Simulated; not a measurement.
Consider GaN (space group Pnma, No. 62).

```yaml
crystal:
  lattice:
    - [6.06454, 0.00000, 0.00000]
    - [0.00000, 3.29546, 0.00000]
    - [0.00000, 0.00000, 5.40893]
  atoms:
    - { symbol: Ga, position: [0.66788, 0.75000, 0.90225] }
    - { symbol: Ga, position: [0.83212, 0.25000, 0.40225] }
    - { symbol: Ga, position: [0.33212, 0.25000, 0.09775] }
    - { symbol: Ga, position: [0.16788, 0.75000, 0.59775] }
    - { symbol: N, position: [0.32834, 0.75000, 0.89972] }
    - { symbol: N, position: [0.17166, 0.25000, 0.39972] }
    - { symbol: N, position: [0.67166, 0.25000, 0.10028] }
    - { symbol: N, position: [0.82834, 0.75000, 0.60028] }
```

Calculations: PBE, PAW, 420 eV (scalar-relativistic without spin-orbit coupling).

Before the change:

The gap between the host's bands is 1.61 eV.

Perturbation: 0.757 electrons added to each cell, a density of 7.0×10^21 cm⁻³, with a uniform compensating background at fixed cell and a 300 K Fermi–Dirac width.

Problem. What does the calculation give for the largest internal atomic displacement after the change?

Solution. The largest internal atomic displacement is 0.043 Å.

Problem. Predict the new gap between the host's bands.

Solution. The gap between the host's bands drops by 0.24 eV, from 1.61 eV to 1.37 eV.

Problem. How does this affect the Fermi level from band edge?

Solution. The Fermi level relative to the doped band's edge (positive inside the band; to 0.05 eV) comes out as +2.35 eV.

Charged cell with a jellium background: band edges are those of the host's band count, and energies are not comparable with the neutral cell. Each relaxation kept the symmetry of its starting cell; stability was not tested. This is not the ambient-pressure structure of GaN.
